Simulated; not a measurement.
```
CELL_PARAMETERS angstrom
      3.88801     0.00000     0.00000
      0.00000     6.38198     0.00000
      0.00000     0.00000    33.61420
ATOMIC_POSITIONS crystal
  Al 0.00000 0.99932 0.00019
  P  0.00000 0.37367 0.00021
  Al 0.50000 0.49885 0.03343
  P  0.50000 0.87345 0.03343
  Al 0.50000 0.99885 0.10022
  P  0.50000 0.37345 0.10021
  Al 0.00000 0.49932 0.13346
  P  0.00000 0.87367 0.13343
  Ga 0.00000 0.00077 0.20025
  P  0.00000 0.37544 0.20017
  Ga 0.50000 0.50077 0.23360
  P  0.50000 0.87540 0.23357
  Ga 0.50000 0.00135 0.30021
  P  0.50000 0.37576 0.30029
  Ga 0.00000 0.50134 0.33356
  P  0.00000 0.87577 0.33350
  Ga 0.00000 0.00133 0.40019
  P  0.00000 0.37575 0.40025
  Ga 0.50000 0.50130 0.43354
  P  0.50000 0.87574 0.43347
  Ga 0.50000 0.00128 0.50016
  P  0.50000 0.37571 0.50023
  Ga 0.00000 0.50127 0.53351
  P  0.00000 0.87571 0.53345
  Ga 0.00000 0.00127 0.60013
  P  0.00000 0.37571 0.60020
  Ga 0.50000 0.50128 0.63348
  P  0.50000 0.87571 0.63342
  Ga 0.50000 0.00130 0.70011
  P  0.50000 0.37574 0.70017
  Ga 0.00000 0.50133 0.73346
  P  0.00000 0.87575 0.73339
  Ga 0.00000 0.00134 0.80008
  P  0.00000 0.37577 0.80015
  Ga 0.50000 0.50135 0.83343
  P  0.50000 0.87576 0.83336
  Ga 0.50000 0.00077 0.90005
  P  0.50000 0.37540 0.90008
  Ga 0.00000 0.50077 0.93340
  P  0.00000 0.87544 0.93347
```

Method: PBE (plane waves to 420 eV, PAW). No spin–orbit coupling; PBE gaps are too small against experiment. Its k-point mesh 6×4×1, Fermi–Dirac width 0.01 eV.

### Question
This cell holds two materials in layers. Name them, and give its gap.

### Answer
A (10-10) superlattice of 2 layers of AlP and 8 of GaP (both in the wurtzite type), in-plane lattice that of AlP; the cell holds Al4P20Ga16 (AlP and GaP held in this type, which need not be the stable form).
```
Property                                                              Value
------------------------------------------------------------------  -------
PBE gap of the superlattice over the mesh and listed points off it  1.38 eV
```
